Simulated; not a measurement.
Consider B (space group I4_132, No. 214; a = 4.6330 Å; a hypothetical phase, not in the database extracts checked).

Levels (PAW): PBEsol (420 eV, without spin-orbit coupling); r2SCAN (500 eV, no spin-orbit coupling).

The geometry is relaxed with PBEsol.

* **PBEsol band gap**: 1.41 eV
* **PBEsol width of the top valence band**: 2.55 eV
* **PBEsol pressure**: 0.00 GPa

Q: How does going to r2SCAN change the band gap, width of the top valence band and pressure, and what is the electron mass in r2SCAN?

A: The band gap increases by 0.35 eV, from 1.41 eV to 1.76 eV; the width of the top valence band rises by 0.05 eV, from 2.55 eV to 2.60 eV; the electron mass in r2SCAN is 2.9 mₑ along k, 0.59 mₑ across (off the special points); the pressure goes from zero to 0.46 GPa.

Single points use the geometry relaxed with PBEsol. Their cutoffs differ, which shifts pressures a little. Effective masses come from finite differences of ±0.01 Å⁻¹. Along k means along the line from Γ to the band edge. No phonon test of stability was made.
